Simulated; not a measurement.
```xyz
20
Lattice="4.7441 3.8624 0.0018 -4.7447 3.8616 -0.0019 -0.0034 0.0001 7.7256" Properties=species:S:1:pos:R:3 pbc="T T T"
Ba     0.2344     0.0025     0.0077
Pb     0.5721     0.0026     3.8706
Pb     0.6122     3.8645     0.0077
Pb     0.5946     3.8646     3.8705
Ti     2.6458     1.9033     1.9397
Ti     2.6440     1.9033     5.8031
Ti    -2.0986     1.9637     1.9378
Ti    -2.1003     1.9638     5.8013
O      2.1991     1.9745     0.0086
O      2.1183     1.9354     3.8713
O     -2.5453     1.8924     0.0068
O     -2.6261     1.9317     3.8695
O     -2.5974     3.8643     1.9583
O     -2.5992     3.8643     5.7808
O      2.1583     3.8647     1.9446
O      2.1566     3.8647     5.7982
O     -0.3540     1.9283     1.9275
O     -0.3557     1.9285     5.8133
O     -0.3542     5.8006     1.9274
O     -0.3560     5.8005     5.8131
```

Method: PBE (plane waves to 420 eV, PAW). No spin–orbit coupling; the runs are not spin-polarised; with elements this heavy it can move edges by tenths of an eV. Its k-point mesh 4×4×3, Fermi–Dirac width 0.01 eV.

Give the composition and order of this alloy cell, and its volume, bond lengths and gap.

A 20-atom cell of (Ba,Pb)TiO3 started in the perovskite structure, site fractions Ba 0.250, Pb 0.750, short-range order -0.33 in the first shell of the mixed sites (0 is random, a negative value favours unlike neighbours), an ordered arrangement, relaxed from a start without symmetry (P1) to space group Amm2.
| Item | Value |
|---|---|
| volume per atom | 14.16 Å³ |
| O–Ti bonds | 1.943 Å on average, from 1.745 to 2.021 (20) |
| Ba–O bonds | 2.977 Å on average, from 2.733 to 3.420 (12) |
| O–Pb bonds | 2.473 Å on average, from 2.458 to 2.481 (12) |
| Pb–Ti nearest contacts (cation to cation, not bonds) | 3.422 Å on average, from 3.412 to 3.432 (12) |
| check of the structure type | not passed: over a tenth of the atoms count other neighbours than the ideal type within 1.2 times their shortest bond (scaled by covalent radii), so no mixing enthalpy is given |
| PBE gap over the mesh and listed points off it | 2.19 eV |
